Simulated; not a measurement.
A 65-atom cell of H interstitial in rock-salt CaO, charge −1, off equilibrium (a step of a relaxation). All values below come from PBE, PAW (plane waves to 420 eV). 2×2×2 shifted k-points, no spin polarisation. The relaxation began from the geometry relaxed at the charge before, with small random moves. Other starts of this defect can end lower.

```
65
Lattice="9.662 0.000 0.000 0.000 9.662 0.000 0.000 0.000 9.662" Properties=species:S:1:pos:R:3 pbc="T T T"
Ca    -0.105     0.009     0.056
Ca     0.058     2.291     2.317
Ca     2.446     0.041     2.504
Ca     2.416     2.531     0.013
O     -0.051    -0.118     2.542
O     -0.067     2.499    -0.102
O      2.512    -0.080    -0.123
O      2.469     2.535     2.492
Ca    -0.034     0.004     4.889
Ca    -0.024     2.460     7.216
Ca     2.428     0.003     7.200
Ca     2.423     2.452     4.847
O     -0.003     0.037     7.311
O      0.008     2.417     4.803
O      2.400     0.024     4.845
O      2.389     2.422     7.258
Ca    -0.021     4.841    -0.002
Ca    -0.027     7.202     2.455
Ca     2.419     4.886     2.448
Ca     2.409     7.231    -0.019
O      0.003     4.788     2.412
O     -0.005     7.274     0.035
O      2.408     4.878     0.020
O      2.394     7.300     2.414
Ca    -0.005     4.819     4.820
Ca    -0.020     7.282     7.285
Ca     2.411     4.837     7.259
Ca     2.414     7.260     4.825
O     -0.005     4.870     7.231
O     -0.005     7.235     4.865
O      2.407     4.867     4.860
O      2.391     7.240     7.221
Ca     4.854    -0.002     0.009
Ca     4.814     2.432     2.448
Ca     7.277     0.014     2.447
Ca     7.241     2.448     0.016
O      4.846     0.023     2.423
O      4.821     2.425     0.022
O      7.213     0.018     0.023
O      7.232     2.420     2.425
Ca     4.817     0.018     4.840
Ca     4.803     2.449     7.284
Ca     7.248     0.018     7.257
Ca     7.269     2.425     4.823
O      4.851     0.041     7.234
O      4.857     2.432     4.866
O      7.213     0.007     4.865
O      7.219     2.436     7.246
Ca     4.827     4.827     0.011
Ca     4.807     7.271     2.446
Ca     7.259     4.815     2.420
Ca     7.235     7.259     0.010
O      4.844     4.862     2.432
O      4.845     7.228     0.038
O      7.229     4.866     0.009
O      7.221     7.239     2.426
Ca     4.821     4.840     4.840
Ca     4.797     7.285     7.286
Ca     7.247     4.846     7.253
Ca     7.246     7.260     4.840
O      4.837     4.874     7.255
O      4.835     7.261     4.867
O      7.238     4.842     4.840
O      7.219     7.260     7.252
H      1.878     0.581     0.537
```

Question: Which atoms (counted from 1) feel the largest forces, and how much energy is released by the end of this relaxation?

Answer: 
```csv
atom,Fx,Fy,Fz,size (eV/Å)
O7,1.18,-1.15,-1.01,1.93
H65,-1.10,0.95,1.10,1.82
Ca2,0.32,0.37,0.19,0.52
Ca1,0.34,0.00,-0.29,0.45
Ca10,0.13,-0.24,0.34,0.44
```
Relaxation lowers the energy by 2.67 eV.
